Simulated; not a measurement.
A computed series for KMgF3: response to strain

The reference is KMgF$_{3}$ in the cubic perovskite structure (space group Pm-3m, No. 221).

```xyz
5
Lattice="4.0541 0.0000 0.0000 0.0000 4.0541 0.0000 0.0000 0.0000 4.0541" Properties=species:S:1:pos:R:3 pbc="T T T"
K      0.0000     0.0000     0.0000
Mg     2.0271     2.0271     2.0271
F      2.0271     0.0000     2.0271
F      0.0000     2.0271     2.0271
F      2.0271     2.0271     0.0000
```

Strains are applied to the cell and any free atomic positions relax.

All numbers come from PBE (PAW; 420 eV plane waves; spin-orbit coupling left out).

```json
[
 {"isotropic strain (%)": "0", "pressure (GPa)": "0.0"},
 {"isotropic strain (%)": "0.6", "pressure (GPa)": "-1.1"},
 {"isotropic strain (%)": "1.2", "pressure (GPa)": "?"},
 {"isotropic strain (%)": "1.8", "pressure (GPa)": "-3.1"},
 {"isotropic strain (%)": "2.4", "pressure (GPa)": "-4.0"},
 {"isotropic strain (%)": "3", "pressure (GPa)": "-4.8"}
]
```

### Question
Fit P = P₀ − Bδ + Cδ² with δ = (1 + ε)³ − 1 to the rows shown and predict the withheld row.

### Answer
Least squares on the printed values gives P₀ = 0.0 GPa, B = 63.3 GPa, C = 123 GPa (largest residual 0.0 GPa); this predicts -2.1 GPa, and the run gives -2.2 GPa, in agreement.

Whether these cells are dynamically stable was not tested.
